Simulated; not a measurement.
## N on the (111) surface of silicon (H on every top atom; a constructed slab, bottom: 1 H on 1 bottom sites), one in a cell of 52 Å², started at the site 'top H'

All values below come from r2SCAN, at the PBE geometry and the start's symmetry (plane waves to 500 eV, PAW).

Slab: 41 atoms, 13.2 Å thick at the start with caps and adatoms under the adsorbate (thin: gaps and levels are the slab's own); k 3x3x1, smearing 0.01 eV, dipole-corrected; single point; on the structure that PBE left under its start's symmetry; spin-polarised, ending with about 3.0 μB a cell; orders that need a larger cell were not tried, no spin-orbit, no U, no dispersion correction. The program's check for a lower electronic state was not made. At the end no host atom lies within bonding distance. In PBE it is, or lies within 0.03 eV of, the lowest of the starts that converged; the order may differ at this level.

```
Property                                                                                                                                                                                              Value
-------------------------------------------------------------------------------------------------------------------------  --------------------------------------------------------------------------------
energy of the end state, in which the adsorbate took H from the surface and left as HN, against ½ N2(g) at the same level                                                                           4.56 eV
gap of the slab on its k-mesh                                                                                                                                                                       0.83 eV
highest filled level below the top vacuum level                                                                                                                                                     5.88 eV
change of the step from the bottom to the top vacuum level, against the clean slab                                                                                                                  0.99 eV
height of the binding atom over the mean of the host atoms within 0.3 Å of the top one                                                                                                              2.062 Å
magnetic moment of the cell                                                                                                                                                                         3.00 μB
caution                                                                                                                    the clean host was not checked against rearrangement in a larger or rattled cell
cost                                                                                                                                                                  about 9 core-minutes (a rough figure)
```

A negative adsorption energy means that the adsorbate is more stable on the surface than in its reference.
